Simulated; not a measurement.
The reference is Na in the diamond structure (space group Fd-3m, No. 227; a = 7.584 Å; a hypothetical phase, not in the database extracts checked). Axes: x, y, z lie along the cube axes.

Level of theory: PBE, spin-orbit coupling left out.

Before the change:

| Item | Value |
|---|---|
| Shortest interatomic distance | 3.284 Å |
| Band gap | zero |

Modification: a free-standing slab of 6 layers (12 atoms, 2 a layer) is cut normal to [110], with 15 Å of vacuum and the in-plane cell held at bulk; the atoms are then relaxed.

Q: Estimate the effect on the excess energy per area of both faces, shortest interatomic distance and band gap.

A: The excess energy per area of both faces (slab less bulk energy over the cell's area) is 0.12 J/m² (uncertain by up to 0.05 J/m²); the shortest interatomic distance rises by 0.156 Å, from 3.284 Å to 3.440 Å; the band gap remains zero.

The atoms move by up to 1.37 Å and even the inner layers leave the diamond structure, so the excess energy includes this rearrangement and is not simply twice a surface energy of the diamond phase. It also carries the mismatch between the slab's and the bulk's meshes. Whether these cells are dynamically stable was not tested.
